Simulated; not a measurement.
A structure of (Ge)8/(HgS)2 zinc blende (110) superlattice on Ge (HgS held in this type, which need not be the stable form) (the substrate's cell is 0.3 % off cubic on its mesh, so the two in-plane strains differ) off equilibrium:

```yaml
crystal:
  lattice:
    - [4.07765, 0.00000, 0.00000]
    - [0.00000, 5.75065, 0.00000]
    - [0.00000, 0.00000, 20.68910]
  atoms:
    - { symbol: Ge, position: [0.00000, 0.00000, 0.00000] }
    - { symbol: Ge, position: [0.50000, 0.25000, 0.00000] }
    - { symbol: Ge, position: [0.50000, 0.50000, 0.09855] }
    - { symbol: Ge, position: [0.00000, 0.75000, 0.09855] }
    - { symbol: Ge, position: [0.00000, 0.00000, 0.19709] }
    - { symbol: Ge, position: [0.50000, 0.25000, 0.19709] }
    - { symbol: Ge, position: [0.50000, 0.50000, 0.29564] }
    - { symbol: Ge, position: [0.00000, 0.75000, 0.29564] }
    - { symbol: Ge, position: [0.00000, 0.00000, 0.39418] }
    - { symbol: Ge, position: [0.50000, 0.25000, 0.39418] }
    - { symbol: Ge, position: [0.50000, 0.50000, 0.49273] }
    - { symbol: Ge, position: [0.00000, 0.75000, 0.49273] }
    - { symbol: Ge, position: [0.00000, 0.00000, 0.59127] }
    - { symbol: Ge, position: [0.50000, 0.25000, 0.59127] }
    - { symbol: Ge, position: [0.50000, 0.50000, 0.68982] }
    - { symbol: Ge, position: [0.00000, 0.75000, 0.68982] }
    - { symbol: Hg, position: [0.00000, 0.00000, 0.79200] }
    - { symbol: S, position: [0.50000, 0.25000, 0.79200] }
    - { symbol: Hg, position: [0.50000, 0.50000, 0.89782] }
    - { symbol: S, position: [0.00000, 0.75000, 0.89782] }
```

Computed with PBE (plane waves to 420 eV, PAW). Scalar-relativistic, without spin–orbit coupling. Its k-point mesh 8×6×2, Fermi–Dirac width 0.01 eV.

Problem. What forces act on the atoms (eV/Å, in the order given), and what is the pressure?

Solution. 
```tsv
atom	Fx	Fy	Fz
Ge1	0.000	-0.313	-0.291
Ge2	0.000	-0.317	-0.267
Ge3	0.000	-0.162	0.160
Ge4	0.000	-0.269	-0.194
Ge5	0.000	0.100	0.018
Ge6	0.000	0.010	-0.020
Ge7	0.000	0.005	0.024
Ge8	0.000	-0.055	-0.011
Ge9	0.000	0.005	-0.024
Ge10	0.000	-0.055	0.011
Ge11	0.000	0.100	-0.018
Ge12	0.000	0.010	0.020
Ge13	0.000	-0.162	-0.160
Ge14	0.000	-0.269	0.194
Ge15	0.000	-0.313	0.291
Ge16	0.000	-0.317	0.267
Hg17	0.000	-0.751	-0.233
S18	0.000	1.752	-0.725
Hg19	0.000	-0.751	0.233
S20	0.000	1.752	0.725
```

Pressure: 0.97 GPa.
